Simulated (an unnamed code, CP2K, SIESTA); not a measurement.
# One structure in several programs: CaC₂ (I4/mmm, 3 atoms in the cell)

Band-structure calculation.

```yaml
crystal:
  lattice:
    - [-1.93430, 1.93430, 3.20211]
    - [1.93430, -1.93430, 3.20211]
    - [1.93430, 1.93430, -3.20211]
  atoms:
    - { symbol: Ca, position: [0.00000, 0.00000, 0.00000] }
    - { symbol: C, position: [0.59789, 0.59789, 0.00000] }
    - { symbol: C, position: [0.40211, 0.40211, 0.00000] }
```

Shared settings, as the unnamed code writes them: kpoints.mp_grid.grid = 12 12 12; scf.occupations.method = fixed. Potentials and cutoffs stand in the table.

```
code                                                                                                                       model  gap along the path (eV)  smallest direct gap (eV)       cutoff
------  ------------------------------------------------------------------------------------------------------------------------  -----------------------  ------------------------  -----------
CP2K                                        LDA (Pade form), GPW, DZVP-MOLOPT-SR-GTH basis, GTH-PADE potentials (GTH_POTENTIALS)                     1.10                      2.24  grid 500 Ry
unnamed                                                                              LDA (PW92), default PAW files made with PBE                     1.18                      2.24       420 eV
SIESTA  LDA PW92, numerical atomic orbitals TZP, PseudoDojo LDA standard norm-conserving potentials (rewritten from UPF to PSML)                     1.76                      3.01  grid 300 Ry
```

The spread over the programs that give each value: gap along the path within 0.66 eV; smallest direct gap within 0.77 eV.

CP2K and SIESTA use small atom-centred bases, whose incompleteness enters pressures, forces and empty levels differently from a plane-wave cutoff. Nearly all of the spread here comes from the SIESTA row, whose gaps aren't converged with the basis: too few functions for the empty levels push these up. It is no measure of how far the programs differ at converged settings.

The starting cell comes from a database of computed structures (which also holds hypothetical and non-ambient phases and stackings), without a prior relaxation at this level.

Left out of this page: Quantum ESPRESSO and FLEUR (not drawn, or without a comparable value).

Keys are those of the unnamed code.
